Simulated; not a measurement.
# (SiC)1/(AlN)9 wurtzite (10-10) superlattice on AlN (SiC held in this type, which need not be the stable form)

A (10-10) superlattice of 1 layers of SiC and 9 of AlN (both in the wurtzite type), in-plane lattice that of AlN; the cell holds Si2C2Al18N18 (SiC held in this type, which need not be the stable form).

These are PBE (plane waves to 420 eV, PAW) values and carry that method's errors. Spin–orbit coupling is left out; PBE gaps are too small against experiment. Its k-point mesh 8×5×1, Fermi–Dirac width 0.01 eV.

The period comes out as 27.07 Å and the in-plane lattice vector is 3.130 Å. The strain of bulk SiC held on this lattice, in plane and along the normal is +1.24 and -1.11 %, then -0.14 %. The PBE gap of the superlattice over the mesh and listed points off it is 3.07 eV.

```xyz
40
Lattice="3.1302 0.0000 0.0000 0.0000 5.0182 0.0000 0.0000 0.0000 27.0713" Properties=species:S:1:pos:R:3 pbc="T T T"
Si     0.0000    -0.0855    -0.0067
C      0.0000     1.7812     0.0879
Si     1.5651     2.4236     0.8978
C      1.5651     4.2903     0.8032
Al     1.5651    -0.0325     2.6700
N      1.5651     1.9098     2.6590
Al     0.0000     2.5125     3.5783
N      0.0000     4.4202     3.6047
Al     0.0000    -0.0035     5.3993
N      0.0000     1.9121     5.3828
Al     1.5651     2.5084     6.2940
N      1.5651     4.4220     6.3046
Al     1.5651    -0.0020     8.1088
N      1.5651     1.9132     8.1023
Al     0.0000     2.5078     9.0083
N      0.0000     4.4223     9.0125
Al     0.0000    -0.0013    10.8190
N      0.0000     1.9134    10.8163
Al     1.5651     2.5078    11.7208
N      1.5651     4.4225    11.7226
Al     1.5651    -0.0012    13.5299
N      1.5651     1.9135    13.5285
Al     0.0000     2.5079    14.4325
N      0.0000     4.4226    14.4339
Al     0.0000    -0.0013    16.2416
N      0.0000     1.9134    16.2398
Al     1.5651     2.5077    17.1435
N      1.5651     4.4225    17.1461
Al     1.5651    -0.0012    18.9542
N      1.5651     1.9132    18.9500
Al     0.0000     2.5071    19.8536
N      0.0000     4.4223    19.8602
Al     0.0000    -0.0006    21.6684
N      0.0000     1.9130    21.6578
Al     1.5651     2.5056    22.5631
N      1.5651     4.4211    22.5796
Al     1.5651     0.0034    24.3841
N      1.5651     1.9111    24.3577
Al     0.0000     2.4766    25.2924
N      0.0000     4.4189    25.3034
```
